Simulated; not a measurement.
## PbF4 (I4/mmm, No. 139)

The numbers are results of PBEsol (plane waves, PAW), not measurements.

Run with plane-wave cutoff 520 eV, 12×12×12 k mesh, Fermi–Dirac smearing 0.01 eV, scalar-relativistic PAW data made under PBE.

Cell: relaxed at this level.

```yaml
band_gap: 2.10 eV (on the SCF k mesh)
lattice_parameter_a: 4.317 Å
lattice_parameter_c: 8.336 Å
bulk_modulus: 12.9 GPa
```

Note: the bulk modulus is −V dP/dV from two relaxed cells at ±2 % in volume; the volume lies 7 % above that of the published cell.

Spin–orbit coupling is not included; with these elements it can move the gap by several tenths of an eV or more.

Static lattice: no zero-point or thermal effects.

It cost about 3 core-minutes (a rough figure) of CPU time.

The program is an electronic-structure code.
